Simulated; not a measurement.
**Li2S: response to strain and stress**

Base system: Li2S (space group Pn-3m, No. 224; a = 5.228 Å). Axes: x, y, z lie along the cube axes.

Atoms relax in every strained cell; under biaxial strain the out-of-plane vector relaxes, under stress the whole cell.

Computed with an electronic-structure code, PBE, PAW, cutoff 420 eV, no spin-orbit coupling.

Candidates:
(a) biaxial strain −0.85 %, plane normal [001]
(b) biaxial strain +1.21 %, plane normal [110]
(c) 0.5 GPa uniaxial tension along x (the cell gives way: it stretches from 5.23 to 6.33 Å along x and shrinks to 4.61 Å along y and z)

For the base:

The band gap is 2.91 eV.

Problem. Order them by band gap, lowest first.

Solution. (c) 0.5 GPa uniaxial tension along x (2.74 eV), (b) biaxial strain +1.21 %, plane normal [110] (2.85 eV), (a) biaxial strain −0.85 %, plane normal [001] (2.89 eV)

Only the symmetry that the load breaks is released. The stretched cell of (c) has a lower internal energy than the cubic base, so (c) is a large change of structure, not a small elastic response, and the cubic base is not the lowest state. Li2S in this structure type is a model phase that may not exist.
